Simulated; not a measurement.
BaSnO$_{3}$ under load (space group Pm-3m), PBEsol with spin-orbit coupling, rigid bands. Condition of this run: hydrostatic pressure -2 GPa (the target of the relaxation). Band gap 0.69 eV, N_c = 1.50e18 cm⁻³ and N_v = 3.29e20 cm⁻³ at 300 K, conductivity masses of 0.159 mₑ (electrons) and 1.94 mₑ (holes). Take k_BT = 0.02585 eV.

What thermal injection velocity √(2k_BT/πm) limits a ballistic channel?

1.35e7 cm/s for electrons and 3.86e6 cm/s for holes, a ratio of √(m_h/m_e) = 3.49, for dilute carriers.

Find the intrinsic carrier density and the intrinsic Fermi level.

n_i = √(N_c N_v) exp(−E_g/2k_BT) = 2.22e19 × exp(−13.35) = 3.5e13 cm⁻³. The level lies (k_BT/2) ln(N_v/N_c) = 70 meV from mid-gap (positive towards the conduction band). Each 0.1 eV added to the gap lowers n_i by a factor of 6.9.

A film of it is 8 nm thick. Estimate the confinement energies in an infinite well.

ħ²π²/(2m t²) = 0.376 eV·nm²/(m/mₑ × t²) gives 37.0 meV for electrons and 3.03 meV for holes, so the gap would widen to about 0.73 eV. Finite barriers and nonparabolic bands lower this, and with several valleys or bands the heaviest mass along the normal sets the lowest level, not this average.

Rigid bands with the computed gap, which PBEsol puts far too low for this oxide, so the real intrinsic density is lower by many orders of magnitude; masses take one relaxation time for all states.
